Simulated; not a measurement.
Here is the system:

```xyz
6
Lattice="4.9145 0.0000 0.0000 0.0000 4.8276 0.0000 0.0000 0.0000 3.2381" Properties=species:S:1:pos:R:3 pbc="T T T"
Sn     0.0000     0.0000     0.0000
Sn     2.4572     2.4138     1.6191
O      1.5179     1.4729     0.0000
O      3.9752     0.9409     1.6191
O      0.9393     3.8867     1.6191
O      3.3965     3.3547     0.0000
```

No spin polarisation.

All numbers come from PBE, without spin-orbit coupling. Settings: 7×7×10 k-points, 0.05 eV Fermi–Dirac smearing.

Question: What valence-band top at Γ (three highest levels, from the VBM) does the calculation give?

Answer: 0.00, -0.69, -0.76 eV.

Question: Estimate the electron mass.

Answer: 0.15 mₑ along z, 0.16 mₑ across (at Γ).

Question: Estimate the band gap.

Answer: 0.54 eV.

The cells carry an imposed strain or load. Effective masses come from finite differences of ±0.01 Å⁻¹. No phonon test of stability was made. The cell was made from SnO2 in the rutile structure (space group P4_2/mnm, No. 136) by this change: uniaxial strain ε_xx = +1.80 %.
